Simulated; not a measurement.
```
CoCl2
1.0
    1.80418     1.01737     5.65688
   -1.71910     1.01561     5.63097
    0.04102    -1.98408     5.63523
Co Cl
1 2
Direct
  0.00000   0.00000   0.00000
  0.73831   0.74843   0.74937
  0.26169   0.25157   0.25063
```

Spin-polarised, with starting moments of sign Co+ Cl0 Cl0.

Method: r2SCAN+rVV10/PAW, spin-orbit coupling left out. Γ-centred 11×11×11 mesh, Fermi–Dirac width 0.05 eV.

### Question
Predict the stress and band gap.

### Answer
The stress (xx, yy, zz, yz, xz, xy; compression positive) is (0.8, 1.7, 0.7, 0.0, -0.1, 0.0) GPa. The band gap is 1.46 eV.

The cells carry an imposed strain or load. Whether these cells are dynamically stable was not tested. No Hubbard U is applied and the magnetic state is the run's own (CoCl2 ferromagnetic); small cells can't hold the antiferromagnetic order that many such compounds have, so gaps and moments can be off. The cell was made from CoCl2 (space group R-3m, No. 166; ferromagnetic; layered, stacked along the Cartesian z axis) by this change: strain tensor (xx, yy, zz, yz, xz, xy) = (−0.06, −1.72, −1.36, +0.29, +0.74, +0.05) %.
